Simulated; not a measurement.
The reference is GaAs in the zinc blende structure (space group F-43m, No. 216; a = 5.659 Å).

Structures relaxed with PBEsol (PAW; 420 eV plane waves; without spin-orbit coupling).

Base:

Simulated powder pattern, Co Kα, λ = 1.79026 Å (kinematic, ideal powder, no thermal factors, no anomalous dispersion; the 10 strongest lines at most, above 2 %, up to 2θ = 90°):

| 2θ (°) | I/Imax (%) | hkl |
|---|---|---|
| 31.80 | 100 | (111) |
| 53.15 | 72 | (220) |
| 63.28 | 43 | (311) |
| 78.50 | 12 | (400) |
| 87.18 | 18 | (331) |

Modification: P replaces 75.0 % of the As, ordered in a cell of 8 atoms (starting symmetry Cm) and fully relaxed.

Starting cell:

```xyz
8
Lattice="0.0000 -2.7476 -2.7476 -2.7476 -2.7476 5.4953 -5.4953 2.7476 -2.7476" Properties=species:S:1:pos:R:3 pbc="T T T"
P     -4.1215    -1.3738     1.3738
P     -6.8691    -1.3738    -1.3738
As    -4.1215     1.3738    -1.3738
P     -1.3738    -1.3738    -1.3738
Ga     0.0000     0.0000     0.0000
Ga    -2.7476     0.0000    -2.7476
Ga    -2.7476    -2.7476     0.0000
Ga    -5.4953     0.0000     0.0000
```

How do the reflections move or split?


Simulated powder pattern, Co Kα, λ = 1.79026 Å (kinematic, ideal powder, no thermal factors, no anomalous dispersion; the 10 strongest lines at most, above 2 %, up to 2θ = 90°):

```csv
2θ (°),I/Imax (%),hkl
32.79,100,(111)
38.04,2.2,(202)
38.05,4.4,(3 1 -1)
54.90,54,(1 1 -3)
54.92,11,(020)
65.44,41,(2 2 -2)
81.34,3.4,(404)
81.39,7.0,(6 2 -2)
```

The indices refer to each structure's own conventional cell; one index is shown for lines that coincide. The space group is now Cm (No. 8).

Each cell is one ordered arrangement of few atoms, which overstates ordering effects compared with a random alloy. No phonon test of stability was made.
